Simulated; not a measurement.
A relaxation of cell and atoms of InSb (F-43m, 2 atoms in the cell) with the program.

Method of the run: LDA (PW92), PAW files made with PBE (plane waves).

The change in words: atoms on their sites; basis.ecutwfc: 420 eV → 210 eV; relax: default → cell and atoms. Reference geometry:
```yaml
crystal:
  lattice:
    - [0.00000, 3.23028, 3.23028]
    - [3.23028, 0.00000, 3.23028]
    - [3.23028, 3.23028, 0.00000]
  atoms:
    - { symbol: In, position: [0.00447, 0.00447, 0.00447] }
    - { symbol: Sb, position: [0.25000, 0.25000, 0.25000] }
```

Reference input (self-consistent single point, DFT, LDA (PW92), plane waves, PAW files made with PBE): basis.ecutwfc = 420 eV; kpoints.mp_grid.grid = 7 7 7; hamiltonian.xc = lda; hamiltonian.pseudopotentials = {kind: paw} (the program's default PAW files); scf.occupations.method = fermi_dirac; scf.occupations.width = 0.01 eV. This run's input differs from it in these lines:

Input:
```diff
@@ -6,6 +6,6 @@
   atoms:
-    - { symbol: In, position: [0.00446800, 0.00446800, 0.00446800] }
+    - { symbol: In, position: [0.00000000, 0.00000000, 0.00000000] }
     - { symbol: Sb, position: [0.25000000, 0.25000000, 0.25000000] }
 basis:
-  ecutwfc: 420.0 eV
+  ecutwfc: 210.0 eV
 kpoints:
@@ -17,2 +17,4 @@
   occupations: { method: fermi_dirac, width: 0.01 eV }
+relax:
+  cell: {}
 output:
```

The program printed (abridged):

```
   [... SCF lines of the steps left out ...]
relax step   1: F+E_penalty+E_count = -11787.33657596 eV  Δ(F+E_penalty+E_count) = +0.000e0 eV  max|allowed force component| = 1.850e-16 eV/Å  Δτ_max = 0.0000 Å  P = -2.006 GPa  Ω = 67.414 Å³  (7 SCF iters, dr2 threshold 1.00e-7 eV, accepted)
relax step   2: F+E_penalty+E_count = -11789.40055825 eV  Δ(F+E_penalty+E_count) = -2.064e0 eV  max|allowed force component| = 6.823e-17 eV/Å  Δτ_max = 0.0000 Å  P = +29.468 GPa  Ω = 62.739 Å³  energy of the carried Pulay correction = +2.467e0 eV  [...]
   [... lines left out ...]
relax step 119: F+E_penalty+E_count = -11787.30616852 eV  Δ(F+E_penalty+E_count) = +1.225e-2 eV  max|allowed force component| = 1.295e-16 eV/Å  Δτ_max = 0.0000 Å  P = -0.000 GPa  Ω = 65.623 Å³  energy of the carried Pulay correction = -1.226e-2 eV  [...]
relax step 120: F+E_penalty+E_count = -11787.39932586 eV  Δ(F+E_penalty+E_count) = -9.316e-2 eV  max|allowed force component| = 1.480e-16 eV/Å  Δτ_max = 0.0000 Å  P = -0.189 GPa  Ω = 65.623 Å³  stress off target by 1.89e-1 GPa  SCF on the basis [...]
basis re-selected at this cell: Δ(F+E_penalty+E_count) = -9.316e-2 eV, ΔP = -0.189 GPa vs the last step
   [... lines left out ...]
Free energy (F): -11787.399326 eV
Fermi energy:    7.769862 eV
Error: variable-cell relaxation did not converge after 120 `relax_step` rows, as none of its last 57 fresh-basis SCF(s) at a relaxed cell met both thresholds with a finite energy. The last misses `relax.cell.stress_tol`: largest allowed force component 1.48e-16 eV/Å (`relax.f_tol` 1.00e-2 eV/Å), stress off the target on the free part of the cell 1.89e-1 GPa (`relax.cell.stress_tol` 5.00e-2 GPa), F+E_penalty+E_count -11787.39932586 eV. The closest is row 30, whose structure comes with this error. Larger ratio of force or stress to its threshold at each such SCF whose figures are numbers: 35.839, 23.705, 19.891, 11.136, 6.428, 3.652, 3.813, 3.260, 3.824, 3.238, 3.834, 3.216, 3.342, [...]
   [... lines left out ...]
to start a new deck from the relaxed geometry:
  cell:  # Å, volume = 65.5753 Å³
    - [1.0693235241836775e-31, 3.200639300173221, 3.200639300173221]
    - [3.200639300173221, -2.8271851323967665e-31, 3.200639300173221]
    - [3.200639300173221, 3.200639300173221, -2.979695958861196e-31]
  atoms:
    - { symbol: In, position: [4.740129502299701e-32, -7.134415343878473e-32, -2.536134483988137e-32] }
    - { symbol: Sb, position: [0.24999999999999997, 0.24999999999999997, 0.24999999999999997] }
```

The relaxation ended unconverged. 

The starting cell has typed, rounded lattice constants, without a prior relaxation at this level. Its lattice was rescaled by up to half a per cent. The cutoff lies below the one recommended for these files.

Cost on one core of a shared machine: roughly 2 min.
